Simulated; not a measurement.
**Worked energetics: Ru(0001)**

Ru(0001), 3 layers, surface cell 8.1 x 8.1 Å, 4x4x1 k points. Computed with PBE-D3(BJ) (plane waves to 420 eV, PAW). The slab states were run without spin polarisation. No spin-orbit coupling. Energies are electronic; tops by NEB or saddle search, between relaxed ends that need not be the lowest states, on an unconverged cell and mesh. The saddle order is not shown.

The reaction: Br adatom hops from its lowest site to the site near above Ru of a lower layer.

Total energies of the cell in eV (only differences have meaning):

```tsv
state	energy (eV)
start	-161503.753
top of the barrier	-161503.578
end	-161503.709
```

Question: Work out the barrier, the reaction energy, the back barrier, the rate at 573 K and the temperature at which it reaches one per second, for an assumed prefactor of 1e13 per second.

Answer: Barrier = -161503.578 - (-161503.753) = 0.18 eV. Reaction energy = -161503.709 - (-161503.753) = +0.04 eV. Back barrier = -161503.578 - (-161503.709) = 0.13 eV.
With an assumed prefactor of 1e13 per second, the rate at 573 K (kT = 0.0494 eV) is 1e13 x exp(-0.18 / 0.0494) = about 10^11.4 per second, and it reaches one per second at T = 0.18 / (8.617e-5 x ln 1e13) = about 70 K.
